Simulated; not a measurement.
# Antifluorite Li₂Te

Calculation: PBE (plane waves, PAW).

Numerical settings: plane-wave cutoff 520 eV, 10×10×10 k mesh, Fermi–Dirac smearing 0.01 eV, scalar-relativistic PAW data made under PBE.

Cell: measured lattice: a = b = c = 6.517 Å, α = β = γ = 90.00°.

| Property | Value |
|---|---|
| band gap | 2.51 eV |
| smallest direct gap on the k points sampled | 3.15 eV |

Note: cell and atoms aren't relaxed at this level.

Spin–orbit coupling is not included; with these elements it can move the gap by several tenths of an eV or more.
